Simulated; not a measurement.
Energy of SiSn (space group No. 131) less that of SiSn (space group No. 129), by level of theory

Both crystals are hypothetical: No. 131 has the PtS structure type, No. 129 the litharge type. No measured value is used here.

```json
[
 {"level (code)": "PBE", "value (meV/atom)": "325"},
 {"level (code)": "PBEsol", "value (meV/atom)": "365"},
 {"level (code)": "PBE-D3(BJ)", "value (meV/atom)": "___"}
]
```

Task: Some entries are withheld; supply them.

Result: 
- PBE-D3(BJ), value (meV/atom): 394

PBE-D3(BJ): a distance lies near a switch of the dispersion term, which can move the cell. Each level is taken at its own relaxed cell. The program's density-functional and Hartree–Fock values are scalar-relativistic unless marked +SOC, with PAW data made under PBE.
